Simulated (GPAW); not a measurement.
# A short convergence ladder for TiCo (P4mm, 2 atoms in the cell)

```
TiCo
1.0
    2.98103     0.00000     0.00000
    0.00000     2.98103     0.00000
    0.00000     0.00000     2.98103
Ti Co
1 1
Direct
  0.00000   0.00000   0.01677
  0.50000   0.50000   0.50000
```

Base method: LDA (Perdew-Wang 92), GPAW PAW datasets LDA (gpaw-data 1.0.1) (plane waves; GPAW).

Base settings: mode = pw; ecut = 850 eV; xc = LDA; kpts = 4 4 4; mesh shift (steps) = 0 0 0; occupations.name = fermi-dirac; occupations.width = 0.1 eV; nbands = -10; convergence.density = 1e-05 e/electron; convergence.energy = 1e-05 eV/electron.

Core times come from one kind of shared machine, to one figure; runs under 30 s give none.

**The relaxed cell against the cutoff**

On TiCo (Pm-3m, 2 atoms in the cell): atoms on their sites.

In this ladder: optimizer = BFGS; fmax = 0.02 eV/Å.

The mesh stays at the base's, so the ladder's end is converged at best in this setting alone.

Only quantities that move along the ladder and can be compared are tabulated.

```tsv
ecut	relaxed volume (Å³/atom)	relaxation steps	core time / last (rough)
425 eV	12.013	3	–
510 eV	12.120	3	–
595 eV	12.225	3	0.3
720 eV	12.268	3	0.3
850 eV	12.280	3	–
1020 eV	12.294	3	0.5
1275 eV	12.298	3	0.4
1700 eV	12.298	3	1
```

Coarsest ecut that holds the relaxed volume within 0.061 Å³/atom of the last step, with all finer ones: 720 eV, at about 0.3 of the last step's time; the step before is off by 0.073 Å³/atom.

At the lowest cutoff the cell relaxes to a volume 2.3 % smaller than at the highest.

On the base run: the starting cell has typed, rounded lattice constants, without a prior relaxation at this level. Its lattice was rescaled by up to half a per cent. One atom was moved a little off its site on purpose. Spin polarisation is off. Without a gap this mesh is coarse (it stands for a supercell whose shortest vector is 12 Å).
